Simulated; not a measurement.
## How the band gap of TiO2 (C2/m, No. 12, 12 atoms in the cell; start mp-554278; the bronze polymorph, TiO2(B), not rutile or anatase) moves with the method

No measured value is used here.

```csv
level (code),value (eV),cell (Å³/atom)
PBEsol,___,11.81
r²SCAN,3.21 (indirect),11.90
dielectric-dependent PBEsol hybrid,4.30 (indirect),11.81
HSE06,4.40 (indirect),11.81
PBE0,5.16 (indirect),11.81
```

Q: Some entries are withheld; supply them.

A: 
- PBEsol, value (eV): 2.81 (indirect)

Computed values are for a static lattice.  Values are at the PBEsol cell; PBEsol at the level's own equilibrium cell; r²SCAN at the level's own relaxed cell. Cutoffs and k meshes differ between the levels. The program's density-functional and Hartree–Fock values are scalar-relativistic unless marked +SOC, with PAW data made under PBE.

A start named mp-… is a Materials Project structure, which need not be a measured phase.
